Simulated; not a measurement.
MoN with two functionals, strain tensor (xx, yy, zz, yz, xz, xy) = (+0.81, +1.73, −0.17, +0.59, +0.02, +1.48) %

Start from MoN in the rock salt structure (space group Fm-3m, No. 225; a = 4.337 Å; a model cell, its experimental status unchecked; relaxed with 0.1 eV smearing). Axes: x, y, z lie along the cube axes.

(Cell as relaxed with PBE.)

Levels (PAW): PBE (420 eV, spin-orbit coupling left out); PBEsol (420 eV, spin-orbit coupling left out).

Each level relaxes its own structure.

```csv
base,PBE,PBEsol
volume per atom,10.20 Å³,9.90 Å³
lattice parameter a,4.337 Å,4.294 Å
band gap,zero,zero
```

Modification: the symmetric strain tensor [0.0081 0.0148 0.0002; 0.0148 0.0173 0.0059; 0.0002 0.0059 -0.0017], atoms relaxed at fixed cell.

```json
[
 {"quantity": "stress (xx, yy, zz, yz, xz, xy; compression positive)", "PBE": "(-7.1, -9.6, -4.4, 0.5, 0.2, 1.7) GPa", "PBEsol": "(-7.8, -10.8, -4.5, 0.4, 0.2, 1.7) GPa"},
 {"quantity": "energy relative to the base (free energy F)", "PBE": "+5.5 meV/atom", "PBEsol": "+6.2 meV/atom"},
 {"quantity": "shortest interatomic distance", "PBE": "2.165 Å", "PBEsol": "2.143 Å"}
]
```

PBE's energy relative to the base lies 0.7 meV/atom below PBEsol's; PBE's shortest interatomic distance lies 0.022 Å above PBEsol's (1.0 %). Neither level is exact; PBEsol is the comparison here, not a measurement.

Whether these cells are dynamically stable was not tested. The final runs are not spin-polarised. An odd electron count without spin: MoN.
